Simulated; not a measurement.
```yaml
crystal:
  lattice:
    - [0.00000, 4.42105, 4.42105]
    - [4.42105, 0.00000, 4.42105]
    - [4.42105, 4.42105, 0.00000]
  atoms:
    - { symbol: Al, position: [0.00019, 0.99981, 0.00019] }
    - { symbol: Al, position: [0.00019, 0.99981, 0.49981] }
    - { symbol: Al, position: [0.00000, 0.50000, 0.00000] }
    - { symbol: Al, position: [0.00019, 0.50019, 0.49981] }
    - { symbol: Al, position: [0.49981, 0.99981, 0.00019] }
    - { symbol: Ga, position: [0.50000, 0.00000, 0.50000] }
    - { symbol: Al, position: [0.49981, 0.50019, 0.00019] }
    - { symbol: Al, position: [0.49981, 0.50019, 0.49981] }
    - { symbol: N, position: [0.12508, 0.12477, 0.12508] }
    - { symbol: N, position: [0.11624, 0.12792, 0.62792] }
    - { symbol: N, position: [0.12508, 0.62508, 0.12508] }
    - { symbol: N, position: [0.12508, 0.62508, 0.62477] }
    - { symbol: N, position: [0.62792, 0.12792, 0.11624] }
    - { symbol: N, position: [0.62792, 0.12792, 0.62792] }
    - { symbol: N, position: [0.62477, 0.62508, 0.12508] }
    - { symbol: N, position: [0.62792, 0.61624, 0.62792] }
```

The mixing enthalpy is taken against the end members in the zinc blende type (which need not be the stable form of AlN and GaN), relaxed in the same cell and mesh.

Level of theory: PBE (plane waves to 420 eV, PAW). No spin–orbit coupling; PBE gaps are too small against experiment. Its k-point mesh 4×4×4, Fermi–Dirac width 0.01 eV.

Give the composition and order of this alloy cell, and its volume, bond lengths, mixing enthalpy and gap.

A 16-atom cell of (Al,Ga)N started in the zinc blende structure, site fractions Al 0.875, Ga 0.125, short-range order -0.14 in the first shell of the mixed sites (0 is random, a negative value favours unlike neighbours), space group F-43m at the end, an ordered arrangement that its symmetry holds.
volume per atom: 10.80 Å³
Al–N bonds: 1.908 Å on average, from 1.901 to 1.916 (28)
Ga–N bonds: 1.959 Å on average, from 1.959 to 1.959 (4)
mixing enthalpy per site of the mixed sublattice: 3 meV
departure of the mean lattice parameter from Vegard's line: under 0.15 %, inside the noise of the relaxations
PBE gap over the mesh and listed points off it: 3.32 eV
